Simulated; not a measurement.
# B: pressure series

Start from a hypothetical form of B (space group Cmce, No. 64; a = 2.9254 Å, b = 5.3063 Å, c = 3.2489 Å), not the icosahedral boron that is stable at these pressures.

Cell and atoms are relaxed at each pressure.

Level of theory: PBEsol, without spin-orbit coupling.

Notes on the quantities. enthalpy: H = E + PV relative to the base's energy.

```tsv
case	enthalpy	shortest interatomic distance
base	–	1.758 Å
P = −2 GPa	-0.08 eV/atom	1.762 Å
P = −1 GPa	-0.04 eV/atom	1.760 Å
P = 0.3 GPa	+0.01 eV/atom	1.757 Å
P = 0.7 GPa	+0.03 eV/atom	1.756 Å
P = 1.5 GPa	+0.06 eV/atom	1.755 Å
P = 3 GPa	+0.12 eV/atom	1.752 Å
P = 5 GPa	+0.19 eV/atom	1.748 Å
P = 7.5 GPa	+0.29 eV/atom	1.744 Å
P = 10 GPa	+0.39 eV/atom	1.739 Å
```

Relaxations keep the symmetry of their start, so a distortion to a lower symmetry or another phase is not found.
